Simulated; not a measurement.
## Response to strain in hypothetical zinc blende PbS

The parent structure is PbS in the zinc blende structure (space group F-43m, No. 216; a hypothetical phase, not in the database extracts checked).

```
CELL_PARAMETERS angstrom
      0.00000     3.32390     3.32390
      3.32390     0.00000     3.32390
      3.32390     3.32390     0.00000
ATOMIC_POSITIONS crystal
  S  0.75000 0.75000 0.75000
  Pb 0.00000 0.00000 0.00000
```

Cartesian axes are those of the cell as printed.

Strains are applied to the cell and any free atomic positions relax; under biaxial strain the out-of-plane vector relaxes too; under stress the whole cell relaxes.

Calculations: PBE (PAW, scalar-relativistic without spin-orbit coupling).

| variant | gap character | volume per atom | band gap |
|---|---|---|---|
| base | – | 36.72 Å³ | 0.84 eV |
| biaxial strain −0.67 %, plane normal [001], relaxed out of plane | indirect, R → X | 36.65 Å³ | 0.81 eV |
| biaxial strain +3.20 %, plane normal [110], relaxed out of plane | indirect, k = (0.222, 0.444, -0.222) in the run's primitive reciprocal basis → T | 36.27 Å³ | 0.74 eV |
| uniaxial stress, 3 GPa tension along x | indirect, G–M (56 % along) → X | 36.16 Å³ | 0.34 eV |
| uniaxial stress, 5 GPa tension along z | indirect, G–M (60 % along) → X | 35.84 Å³ | 0.17 eV |
| tensor shear ε_yz = +0.37 % | indirect, W → T | 36.72 Å³ | 0.84 eV |

A biaxial case was relaxed in a doubled cell and then solved in the primitive one. Spin-orbit coupling, missing from the scalar runs, can matter with Pb. Beyond what the load breaks, stability against distortions was not tested. Under biaxial strain +3.20 %, plane normal [110], relaxed out of plane the cell ends below the base's energy or with stress of the wrong sign: the atoms slid into a distortion or the cell is elastically unstable, so the base is not a stable minimum at this level. Under uniaxial stress, 3 GPa tension along x and uniaxial stress, 5 GPa tension along z the cell stretched far beyond the range of small strains, but it keeps the fourfold-coordinated zinc blende arrangement in a tetragonally distorted form. A zero or small gap of PbS under uniaxial stress, 5 GPa tension along z can be the functional's error rather than a property of the material. Labels are those of the standard path for the cell's own space group.
